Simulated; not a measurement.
A set of cells, compared by their band gap.

Cell A: C (diamond, Fd-3m), 2 atoms in the cell, k-point mesh 16×16×16 on the run's own vectors.
```xyz
2
Lattice="0.0000 1.7858 1.7858 1.7858 0.0000 1.7858 1.7858 1.7858 0.0000" Properties=species:S:1:pos:R:3 pbc="T T T"
C      0.0000     0.0000     0.0000
C      0.8929     0.8929     0.8929
```

Cell B: LiF (zinc blende, F-43m), 2 atoms in the cell; this is a structure built by hand that this text hasn't matched to a measured one, k-point mesh 14×14×14 on the run's own vectors.
```yaml
crystal:
  lattice:
    - [0.00000, 2.18155, 2.18155]
    - [2.18155, 0.00000, 2.18155]
    - [2.18155, 2.18155, 0.00000]
  atoms:
    - { symbol: Li, position: [0.00000, 0.00000, 0.00000] }
    - { symbol: F, position: [0.75000, 0.75000, 0.75000] }
```

Computed with an electronic-structure code (plane waves, PAW), its PAW set soft_1, cutoff 420 eV, 500 eV for r2SCAN. The structures are at rest with PBE; other levels are single points on them. Neutral cells; Fermi-Dirac smearing of at most 0.05 eV in the solids, energies taken to zero width. The lattices are those relaxed with PBE, so at other levels the solids can be strained, which adds to the spread. A dispersion term ran beside these levels; it doesn't touch the electrons. Gaps are highest filled to lowest empty Kohn-Sham level on the run's k-point mesh, states of defects and surfaces included; edges off the mesh make the true gap smaller, and under 0.08 eV counts as none; a gap is called direct where the least direct separation is within 0.02 eV of it.

Q: Predict the band gap (eV) of each cell with r2SCAN.

A: 
| system | r2SCAN |
|---|---|
| A | 4.34 (indirect) |
| B | 8.38 (direct) |

With r2SCAN the value of B exceeds that of A by 4.04 eV.

Q: How do the other levels compare?

A: 
| system | PBE |
|---|---|
| A | 4.13 (indirect) |
| B | 7.66 (direct) |

With PBE the value of B exceeds that of A by 3.53 eV.

The program is an electronic-structure code.
